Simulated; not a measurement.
Subject: the formation energy of B2O (P-3m1) from the elements. Reaction: 2 B (R-3m) + 1/2 O2 (gas) → B2O (P-3m1). The sign is products less reactants. The value is per atom of the solid.

B2O (P-3m1), 6 atoms in the cell; this is a cell whose start was taken from, or built on, an entry of a structure database, and that this text hasn't matched to a measured one; metallic (partly filled levels) with PBE, k-point mesh 18×18×6 on the run's own vectors.
```yaml
crystal:
  lattice:
    - [2.54515, 0.00000, 0.00000]
    - [-1.27258, 2.20417, 0.00000]
    - [0.00000, 0.00000, 9.67088]
  atoms:
    - { symbol: B, position: [0.00000, 0.00000, 0.40984] }
    - { symbol: B, position: [0.00000, 0.00000, 0.59016] }
    - { symbol: B, position: [0.66667, 0.33333, 0.02934] }
    - { symbol: B, position: [0.33333, 0.66667, 0.97066] }
    - { symbol: O, position: [0.66667, 0.33333, 0.35247] }
    - { symbol: O, position: [0.33333, 0.66667, 0.64753] }
```

B (R-3m), 12 atoms in the cell, k-point mesh 8×8×8 on the run's own vectors. Conventional cell: a = b = 4.8607 Å, c = 12.4614 Å, α = β = 90.00°, γ = 120.00°.

An isolated O2 molecule (triplet) in a box of 11 × 11 × 13 Å.

Computed with an electronic-structure code (plane waves, PAW), its PAW set soft_1, cutoff 420 eV, 500 eV for r2SCAN. The structures are at rest with PBE+D3(BJ); other levels are single points on them. Neutral cells; Fermi-Dirac smearing of at most 0.05 eV in the solids, energies taken to zero width. The lattices are those relaxed with PBE+D3(BJ), so at other levels the solids can be strained, which adds to the spread. A dispersion term (D3(BJ), or D4 for r2SCAN) was computed beside these levels and is taken off wherever the name lacks it. Space groups of crystals are read within 0.01 Å. No zero-point or thermal terms. No structure search was made; lower ones may exist.

Q: Estimate the value that PBE+D3(BJ) returns for this input.

A: -0.45 eV/atom, for 2 B (R-3m) + 1/2 O2 (gas) → B2O (P-3m1).

Q: How does the value move with the functional?

A: 
| Functional | value (eV/atom) | less PBE+D3(BJ) |
|---|---|---|
| r2SCAN | -0.52 | -0.07 |
| r2SCAN+D4 | -0.52 | -0.07 |

The levels shown span 0.07 eV/atom, from r2SCAN (-0.52) to PBE+D3(BJ) (-0.45).

The program is a quantum-chemistry and plane-wave code.
